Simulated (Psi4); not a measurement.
Psi4 1.11, PBE0/def2-svp: Re(CO)5(Cl), 12 atoms. The geometry is a generated start, not checked to be a minimum at this level.

| Item | Result |
|---|---|
| task | gradient |
| method | pbe0 |
| basis | def2-svp |
| memory | 7 GB |
| scf_type | df (default) |
| guess | auto, which took SAD (default) |
| diis_max_vecs | 10 (default) |
| scf_initial_accelerator | adiis (default) |
| e_convergence | 1e-08 (default) |
| d_convergence | 1e-08 (default) |
| effective core potentials | those of the basis set, past Kr |
| basis functions (reference run) | 190 |
| grid points (reference run) | 2167207 |

```xyz
12

Re    -0.0287     0.0707     0.0101
O      2.8449     0.8559    -0.8739
C      1.7757     0.6791    -0.5491
O      1.0952    -0.4071     2.8633
C      0.6450    -0.1205     1.8664
O     -0.6115    -0.6625    -2.9484
C     -0.4662    -0.2699    -1.8989
O     -2.4313    -1.7429     0.7780
C     -1.6298    -0.9887     0.5188
O     -1.3012     2.8931     0.3036
C     -0.8335     1.8579     0.1981
Cl     0.9415    -2.1649    -0.2682
```

Yardstick: the run with dft_radial_points = 200, dft_spherical_points = 974, dft_pruning_scheme = none (default), which is not proven converged either. One run each, on a shared machine, so no times are given.

Settings tried, all else as in the reference:
- dft_radial_points = 75 (default), dft_spherical_points = 302 (default), dft_pruning_scheme = robust
- dft_radial_points = 99, dft_spherical_points = 590
- dft_radial_points = 150, dft_spherical_points = 770
- dft_radial_points = 50, dft_spherical_points = 194
- dft_radial_points = 25, dft_spherical_points = 50
- dft_radial_points = 75 (default), dft_spherical_points = 302 (default)
- dft_radial_points = 75 (default), dft_spherical_points = 434
- dft_radial_points = 99, dft_spherical_points = 590, dft_pruning_scheme = treutler
- dft_radial_points = 35, dft_spherical_points = 110
- dft_radial_points = 75 (default), dft_spherical_points = 302 (default), dft_pruning_scheme = treutler

Problem. Sort the settings: which keep to the reference within 10 meV/atom in energy, 100 meV/Å in forces (largest component), and which don't?

Solution. Within it: dft_radial_points = 150, dft_spherical_points = 770; dft_radial_points = 99, dft_spherical_points = 590; dft_radial_points = 75 (default), dft_spherical_points = 434; dft_radial_points = 75 (default), dft_spherical_points = 302 (default); dft_radial_points = 75 (default), dft_spherical_points = 302 (default), dft_pruning_scheme = robust; dft_radial_points = 99, dft_spherical_points = 590, dft_pruning_scheme = treutler; dft_radial_points = 75 (default), dft_spherical_points = 302 (default), dft_pruning_scheme = treutler; dft_radial_points = 50, dft_spherical_points = 194. At the edge (between 0.75 and 1.33 times the tolerance): dft_radial_points = 35, dft_spherical_points = 110. Outside: dft_radial_points = 25, dft_spherical_points = 50.

```json
[
 {"setting": "the reference", "grid points": "2167207", "energy against the reference": "—", "difference in forces (largest component)": "—"},
 {"setting": "dft_radial_points = 150, dft_spherical_points = 770", "grid points": "1292869", "energy against the reference": "under 0.001 meV/atom", "difference in forces (largest component)": "0.11 meV/Å"},
 {"setting": "dft_radial_points = 99, dft_spherical_points = 590", "grid points": "659239", "energy against the reference": "+0.0015 meV/atom", "difference in forces (largest component)": "0.47 meV/Å"},
 {"setting": "dft_radial_points = 75 (default), dft_spherical_points = 434", "grid points": "367025", "energy against the reference": "+0.0020 meV/atom", "difference in forces (largest component)": "1.4 meV/Å"},
 {"setting": "dft_radial_points = 75 (default), dft_spherical_points = 302 (default)", "grid points": "255687", "energy against the reference": "−0.018 meV/atom", "difference in forces (largest component)": "4.6 meV/Å"},
 {"setting": "dft_radial_points = 75 (default), dft_spherical_points = 302 (default), dft_pruning_scheme = robust", "grid points": "181789", "energy against the reference": "−0.018 meV/atom", "difference in forces (largest component)": "4.6 meV/Å"},
 {"setting": "dft_radial_points = 99, dft_spherical_points = 590, dft_pruning_scheme = treutler", "grid points": "365731", "energy against the reference": "+0.057 meV/atom", "difference in forces (largest component)": "6.7 meV/Å"},
 {"setting": "dft_radial_points = 75 (default), dft_spherical_points = 302 (default), dft_pruning_scheme = treutler", "grid points": "149845", "energy against the reference": "+0.034 meV/atom", "difference in forces (largest component)": "7.6 meV/Å"},
 {"setting": "dft_radial_points = 50, dft_spherical_points = 194", "grid points": "111159", "energy against the reference": "−0.11 meV/atom", "difference in forces (largest component)": "16 meV/Å"},
 {"setting": "dft_radial_points = 35, dft_spherical_points = 110", "grid points": "44244", "energy against the reference": "+2.1 meV/atom", "difference in forces (largest component)": "86 meV/Å"},
 {"setting": "dft_radial_points = 25, dft_spherical_points = 50", "grid points": "14424", "energy against the reference": "+98 meV/atom", "difference in forces (largest component)": "200 meV/Å"}
]
```

Total energies are compared; such shifts often cancel in part in energy differences. The gradients leave out the derivatives of the grid weights. No test of the SCF solution's stability was run. Also tried and not ranked: dft_radial_points = 99, dft_spherical_points = 590, dft_pruning_scheme = robust (same energy as a listed run). The tolerance is a choice made for this comparison.
